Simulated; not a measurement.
**Sn on the In site (an ordered model of crystalline InGaZnO4 (ordered Ga and Zn layers) host)**

Level of theory: PBE, PAW (plane waves to 420 eV). The supercell holds 189 host sites (3×3×1 repeats of a cell of 21 atoms), with a 2×2×1 Γ-centred k-point sampling for the final energies. Site at the start: the In site. Charged cells carry a point-charge image correction with potential alignment at far atoms. Dielectric constants: PBE linear response of the host. Host gap at this level: 1.11 eV. A cell of this size leaves errors of a few tenths of an eV. PBE underestimates the host's gap, which shifts levels and can delocalise carriers. Spin–orbit coupling is left out, which matters little for band edges of O 2p and metal s states. Each state is the lowest found from its start.

Charges with a result: +1, 0, −1. Others weren't obtained, and one of them could lie lower, also by skipping a charge.

| charge | moment (μB) | point group | largest move off a lattice site (Å) | image correction with alignment (eV) |
|---|---|---|---|---|
| +1 | not spin-polarised | C3v | 0.10 | 0.09 |
| 0* | quenched | C3v | 0.10 | – |
| −1* | not spin-polarised | C3v | 0.10 | – |

* At this level the carrier isn't localised at the defect: at charge 0 electrons occupy the conduction band; at charge −1 electrons occupy the conduction band. Such a state is shallow or no state of the defect, and this cell gives it no level.

Point groups are those of the whole cell at tolerances of 0.03 and 0.1 Å ("near" where only the looser one holds); none is given for unsettled states.

Starting moments that weren't kept: charge 0 began with 1 μB and ended with 0.0.

Flagged in the runs: a doubtful potential alignment, a host whose relaxation on this sampling wasn't shown to rest.

All states together cost around 6 core-hours (rough).
